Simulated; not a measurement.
This concerns the formation energy of BAs (CsCl type, Pm-3m) from the elements. Reaction: B (R-3m) + As (R-3m) → BAs (CsCl type). A negative value means that the right-hand side lies lower. The value is per atom of the solid.

BAs (CsCl type, Pm-3m), 2 atoms in the cell; this is a structure built by hand that this text hasn't matched to a measured one, k-point mesh 12×12×12 on the run's own vectors.
```
CELL_PARAMETERS angstrom
      2.89293     0.00000     0.00000
      0.00000     2.89293     0.00000
      0.00000     0.00000     2.89293
ATOMIC_POSITIONS crystal
  B  0.00000 0.00000 0.00000
  As 0.50000 0.50000 0.50000
```

B (R-3m), 12 atoms in the cell, k-point mesh 8×8×8 on the run's own vectors. Conventional cell: a = 4.861 Å, b = 4.861 Å, c = 12.462 Å, α = 90.00°, β = 90.00°, γ = 120.00°.

As (R-3m), 2 atoms in the cell, k-point mesh 12×12×12 on the run's own vectors. Conventional cell: a = b = 3.7838 Å, c = 10.1036 Å, α = β = 90.00°, γ = 120.00°.

All numbers come from an electronic-structure code, plane waves with PAW, the program's default PAW set, cutoff 420 eV, 500 eV for r2SCAN. The structures are at rest with PBE+D3(BJ); other levels are single points on them. Neutral cells; Fermi-Dirac smearing of at most 0.05 eV in the solids, energies taken to zero width. The lattices are those relaxed with PBE+D3(BJ), so at other levels the solids can be strained, which adds to the spread. A dispersion term (D3(BJ), or D4 for r2SCAN) was computed beside these levels and is taken off wherever the name lacks it. No zero-point or thermal terms. Cells are local rest points, mostly with their start's symmetry.

Problem. Estimate the value that r2SCAN returns for this input.

Solution. 1.68 eV/atom, for B (R-3m) + As (R-3m) → BAs (CsCl type).

Problem. What do the other levels give, and how wide is the spread?

Solution. 
| Method | value (eV/atom) | less r2SCAN |
|---|---|---|
| PBE | 1.51 | -0.17 |
| PBE+D3(BJ) | 1.46 | -0.22 |

The levels shown span 0.22 eV/atom, from PBE+D3(BJ) (1.46) to r2SCAN (1.68).
